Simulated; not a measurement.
Base system: InAgSe₂ in the chalcopyrite structure (space group I-42d, No. 122; a = 6.0605 Å, c = 11.8860 Å). Axes: x, y, z lie along a, b, c of the conventional cell.

Structures relaxed with DFT with PBEsol, PAW potentials and a 420 eV plane-wave cutoff, no spin-orbit coupling.

Base:

Simulated powder pattern, Cu Kα, λ = 1.54184 Å (kinematic, ideal powder, no thermal factors, no anomalous dispersion; the 8 strongest lines at most, above 2 %, up to 2θ = 90°):

| 2θ (°) | I/Imax (%) | hkl |
|---|---|---|
| 25.63 | 100 | (112) |
| 42.17 | 25 | (220) |
| 42.61 | 49 | (204) |
| 50.00 | 31 | (312) |
| 50.77 | 15 | (116) |
| 61.17 | 8.1 | (400) |
| 68.07 | 12 | (316) |
| 77.40 | 16 | (424) |

It is then changed as follows: biaxial strain +4.40 %, plane normal [001], relaxed out of plane (Cartesian); in-plane vectors clamped, the third vector and the atoms free.

After the change:

Simulated powder pattern, Cu Kα, λ = 1.54184 Å (kinematic, ideal powder, no thermal factors, no anomalous dispersion; the 8 strongest lines at most, above 2 %, up to 2θ = 90°):

```csv
2θ (°),d (Å),I/Imax (%),hkl
25.60,3.479,100,(112)
40.32,2.237,28,(220)
43.45,2.083,46,(204)
48.37,1.882,34,(312)
53.75,1.706,12,(116)
58.34,1.582,9.3,(400)
69.28,1.356,11,(316)
75.47,1.260,17,(424)
```

The indices refer to the base's conventional cell; one index is shown for lines that coincide.

No phonon test of stability was made.
